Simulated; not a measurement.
Input and output of a self-consistent single point for Fe₃Ge (P4mm, 4 atoms in the cell) (unnamed code).

Method: PBEsol, default PAW files made with PBE (plane waves; the unnamed code).

The change in words: lattice scaled by 0.98; kpoints.mp_grid.grid: 7 7 7 → 13 13 13. Reference geometry:
```
Fe3Ge
1.0
    3.64952     0.00000     0.00000
    0.00000     3.64952     0.00000
    0.00000     0.00000     3.64952
Fe Ge
3 1
Cartesian
  0.05000   1.82476   1.82476
  1.82476   0.00000   1.82476
  1.82476   1.82476   0.00000
  0.00000   0.00000   0.00000
```
Moments meant for the start (each program seeds them in its own way; μB, in the order of the atoms Fe Fe Fe Ge): 4.0 4.0 4.0 0.0.

Reference input (self-consistent single point, DFT, PBEsol, plane waves, default PAW files made with PBE): basis.ecutwfc = 420 eV; kpoints.mp_grid.grid = 7 7 7; hamiltonian.xc = pbesol; hamiltonian.pseudopotentials = {kind: paw} (the program's default PAW files); magnetization.spin_polarized = true; scf.occupations.method = gaussian; scf.occupations.width = 0.1 eV. This run's input differs from it in these lines:

Unnamed-code input:
```diff
@@ -2,5 +2,5 @@
   lattice:
-    - [3.64951800, 0.00000000, 0.00000000]
-    - [0.00000000, 3.64951800, 0.00000000]
-    - [0.00000000, 0.00000000, 3.64951800]
+    - [3.57652800, 0.00000000, 0.00000000]
+    - [0.00000000, 3.57652800, 0.00000000]
+    - [0.00000000, 0.00000000, 3.57652800]
   atoms:
@@ -13,3 +13,3 @@
 kpoints:
-  mp_grid: { grid: [7, 7, 7] }
+  mp_grid: { grid: [13, 13, 13] }
 hamiltonian:
```

Log, with long lists cut:

```
SCF iter   1: F=—  HF=-17601.094389 eV  |F-HF|=—  |Δ(HF+E_count)|=         —  Δρ=2.07e-1 (↑2.07e-1 ↓1.14e-1)  dr2=3.87e0  dr2_m=1.03e1  M=6.327 μB ∫|m|=6.653 μB  β_m=0.30  ethr=3.10e-3  ⟨swp⟩=6.4  Hψ=61460  notcnv=0  defer=108
Mixer restart at iter 1: flushing history
all-band conjugate gradients solve this SCF's bands
preconditioner: auto → Kerker (q_TF=auto, 2.870 Å⁻¹)
   [... lines left out ...]
SCF iter  14: F=—  HF=-17600.557093 eV  |F-HF|=—  |Δ(HF+E_count)|=   9.35e-9  Δρ=5.36e-6 (↑2.82e-6 ↓5.36e-6)  dr2=2.49e-8  dr2_m=1.48e-9  M=6.215 μB ∫|m|=6.599 μB  β_m=0.93  ethr=7.20e-11  ⟨swp⟩=1.0  Hψ=17655  notcnv=0  defer=1990
SCF iter  15: F=-17600.557093 eV  HF=-17600.557093 eV  |F-HF|=4.87e-9  |Δ(HF+E_count)|=  9.93e-10  Δρ=2.15e-6 (↑2.14e-6 ↓2.15e-6)  dr2=5.11e-9  dr2_m=2.62e-10  M=6.215 μB ∫|m|=6.599 μB  ethr=4.02e-11  ⟨swp⟩=7.1  Hψ=73439  notcnv=0
SCF 1 converged in 15 iterations: F = -17600.557093 eV  dr2 = 5.11e-9
Magnetization: 6.2148 μB (34.1074 up, 27.8926 down)
Absolute magnetization: 6.6018 μB (∫|ρ↑−ρ↓|, with the PAW one-centre terms)
Spin contamination: 0.0920 ħ² per cell (⟨S²⟩ above its minimum at these occupations)
Per-site moments (μB) at R_I (Å): [(2.1066389669815258, 1.0290145367118102), (2.1080953219844973, 1.0290145367118102), (2.108095321984497, 1.0290145367118102), (-0.10042777095708068, 1.0432072207852188)]
Free energy (F): -17600.557093 eV
Internal energy: -17600.543465 eV  (E = F + TS)
E sigma→0 (E₀):  -17600.550279 eV
Entropy (-TS):   -0.013628 eV (-3.407 meV/atom)
Fermi energy:    19.125779 eV
--- Forces (eV/Å), atoms counted from 1 ---
  atom   1  Fe    -0.33891541     0.00000000     0.00000000
  atom   2  Fe     0.19264793     0.00000000     0.00000000
   [... lines left out ...]
  atom   4  Ge    -0.04638317     0.00000000     0.00000000
--- Stress (GPa, compression-positive) ---
        1.186543      -0.000000       0.000000
       -0.000000       1.233432       0.000000
        0.000000       0.000000       1.233432
  P = ⅓ Tr σ = 1.2178 GPa (12.178 kbar)
  The stress holds the Pulay correction. Without it, at fixed plane waves, as pw.x and ABINIT print it: P = 1.1216 GPa
```

The run converged in 15 iterations. Against the reference run the free energy drops by 21.9 meV/atom, the pressure goes from -10.20 to 1.22 GPa, the largest force goes from 0.261 to 0.339 eV/Å and the size of the net moment goes from 1.59 to 1.55 μB/atom.

The starting cell comes from a database of computed structures (which also holds hypothetical and non-ambient phases and stackings), without a prior relaxation at this level. Its lattice was rescaled by up to half a per cent. One atom was moved a little off its site on purpose. For this run, on top of that: lattice scaled by 0.98. The magnetic order is the one reached from the typed start; others were not searched systematically. The unnamed code's pressure includes its estimate of the finite-basis (Pulay) stress.

Cost on one core of a shared machine: roughly 80 s.
